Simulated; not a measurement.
Effect of isotropic strain −2.43 % on NbN

The reference is NbN in the rock salt structure (space group Fm-3m, No. 225; a = 4.4221 Å; relaxed with 0.1 eV smearing).

The change: every lattice vector is shortened by 2.43 %; the atoms relax in the strained cell.

Computed with PBE (plane waves to 420 eV, PAW, spin-orbit coupling left out). Settings: 22×22×22 k-points, 0.1 eV Fermi–Dirac smearing.

```json
[
 {"quantity": "volume per atom", "base": "10.81 Å³", "changed": "10.04 Å³", "shift": "-0.77 Å³"},
 {"quantity": "space group", "base": "Fm-3m (No. 225)", "changed": "Fm-3m (No. 225)", "shift": "–"},
 {"quantity": "shortest interatomic distance", "base": "2.211 Å", "changed": "2.157 Å", "shift": "-0.054 Å"},
 {"quantity": "energy relative to the base (free energy F)", "base": "0 meV/atom", "changed": "+60 meV/atom", "shift": "+60 meV/atom"},
 {"quantity": "pressure", "base": "0.0 GPa", "changed": "26.6 GPa", "shift": "+26.6 GPa"},
 {"quantity": "band gap", "base": "zero", "changed": "zero", "shift": "–"}
]
```

Final structure:

```yaml
crystal:
  lattice:
    - [0.00000, 2.15730, 2.15730]
    - [2.15730, 0.00000, 2.15730]
    - [2.15730, 2.15730, 0.00000]
  atoms:
    - { symbol: N, position: [0.00000, 0.00000, 0.00000] }
    - { symbol: Nb, position: [0.50000, 0.50000, 0.50000] }
```

Relaxations can't break the symmetry they start with, and stability was not tested.

The program is an electronic-structure code.
